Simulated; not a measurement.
Start from CdO in the rock salt structure (space group Fm-3m, No. 225; a = 4.690 Å).

Modification: cell and atoms relaxed at a pressure of 60 GPa.

Levels (PAW): PBEsol (420 eV, no SOC); r2SCAN (500 eV, no SOC).

The geometry is relaxed with PBEsol.

| Property | Value |
|---|---|
| PBEsol band gap | zero |
| PBEsol gap character | absent |
| PBEsol pressure | 60.0 GPa |

Problem. Predict the band gap, gap character, pressure and electron mass from r2SCAN.

Solution. The band gap becomes 0.66 eV (PBEsol: zero); the gap character becomes indirect, L → Γ (PBEsol: absent); the pressure goes up by 5.0 GPa, from 60.0 GPa to 65.0 GPa; the electron mass is 0.22 mₑ (at Γ).

Single points use the geometry relaxed with PBEsol. Their cutoffs differ, which shifts pressures a little. The mesh was chosen for an insulator and is coarse for the gapless case. Load acts through the strain it causes; cell and atoms are relaxed under it. Effective masses come from finite differences of ±0.01 Å⁻¹. Stability against distortions was not tested. Competing high-pressure phases were not computed. All final runs are without spin polarisation. The zero or small gap of CdO can change with the level of theory.
